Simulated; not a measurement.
The parent structure is Ta2O5 (space group Pmmm, No. 47; a = 3.6700 Å, b = 3.8590 Å, c = 6.4332 Å; a cell from a computed database, its experimental status unchecked).

Method: PBEsol (PAW; 420 eV plane waves; without spin-orbit coupling).

One change was made to it. Results:

```csv
quantity,base,after
band gap,0.32 eV,zero
shortest interatomic distance,1.835 Å,1.709 Å
density,8.05 g/cm³,3.99 g/cm³
```

Q: Which of these changes matches the shifts?
A. Ta → Al
B. Ta → V
C. O → S

A: B, Ta → V. For comparison, the density in the other runs: O → S gives 5.34 g/cm³; Ta → Al gives 2.93 g/cm³.

Other magnetic orders, which the real material may have, were not ruled out. With Ta present, leaving out spin-orbit coupling can change the band edges. Real Ta2O5 is a wide-gap insulator; the small gap of the parent belongs to this high-symmetry Pmmm cell. Whether these cells are dynamically stable was not tested. As relaxed here, Ta2S5 and Al2O5 are hypothetical phases, not in the database extracts checked. V2O5 is held in the parent's Pmmm structure, which is not that of the real, layered V2O5, a semiconductor. For Ta → V, the seeded moments mostly collapsed, leaving about 0.2 μB per cell. No Hubbard U is applied, and correlation can decide whether such a compound is a metal. Spin-polarised in the final run: V2O5 and Al2O5; the other runs are not. Ta2S5 has a high density of states at the Fermi level and may be magnetic at this level.
